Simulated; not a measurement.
A structure of fluorite-type NiSi2 (0 0 1) on zinc-blende ZnS (0 0 1) (film strained to the substrate, started from cuts of the bulks and a machine-learned relaxation; slabs S6Zn5 and Ni4Si8, which can lie off the formulas) off equilibrium:

```xyz
23
Lattice="3.8492 0.0000 0.0594 0.0000 3.8492 0.1062 -0.5292 0.4525 27.2884" Properties=species:S:1:pos:R:3 pbc="T T T"
S      0.2439     2.0799     3.6698
S      2.2022     0.2093     0.9509
S      0.1583     1.9267     9.1135
S      2.1209     0.0914     6.3611
S      0.0819     1.7665    14.5408
S      2.0530    -0.0890    11.8181
Zn     0.2180     0.1224     4.9482
Zn     2.1945     2.1024     2.2820
Zn     0.1463    -0.0388    10.4038
Zn     2.1007     1.9805     7.7612
Zn     2.0383     1.7892    13.2524
Ni     2.3376     0.6901    21.0300
Ni     0.4432     2.6663    18.4054
Ni     2.1424     0.5919    26.1887
Ni     0.2566     2.5501    23.5921
Si     0.4055     0.7736    19.6692
Si     2.3387     2.6795    19.7438
Si     2.3111     3.1870    17.2975
Si    -0.2817     1.2996    16.6351
Si     0.2369     0.5855    24.9635
Si     2.1704     2.5442    25.0522
Si     2.2103     2.5885    22.4286
Si     0.3799     0.6642    22.3055
```

Computed with PBE (plane waves to 420 eV, PAW). Scalar-relativistic, without spin–orbit coupling; the runs are not spin-polarised. Its k-point mesh 8×8×1, Fermi–Dirac width 0.05 eV.

Q: What forces act on the atoms (eV/Å, in the order given), and what is the pressure?

A: 
```tsv
atom	Fx	Fy	Fz
S1	-0.006	-0.005	-0.101
S2	0.110	-0.015	0.209
S3	-0.003	-0.018	0.009
S4	0.007	-0.022	0.040
S5	0.244	-0.009	0.325
S6	-0.039	-0.091	0.120
Zn7	-0.004	-0.014	0.032
Zn8	-0.013	-0.005	0.181
Zn9	0.012	0.001	0.004
Zn10	0.011	-0.012	-0.031
Zn11	-0.021	-0.093	-0.145
Ni12	-0.214	0.202	0.151
Ni13	-0.108	0.353	0.313
Ni14	-0.174	-0.002	0.035
Ni15	0.136	0.034	0.544
Si16	0.185	-0.348	-0.239
Si17	-0.017	-0.006	0.050
Si18	-0.002	-0.096	-0.763
Si19	-0.182	0.126	-0.206
Si20	-0.010	0.069	-0.202
Si21	0.097	-0.016	0.098
Si22	0.128	-0.042	-0.354
Si23	-0.138	0.008	-0.073
```

Pressure: 1.14 GPa.
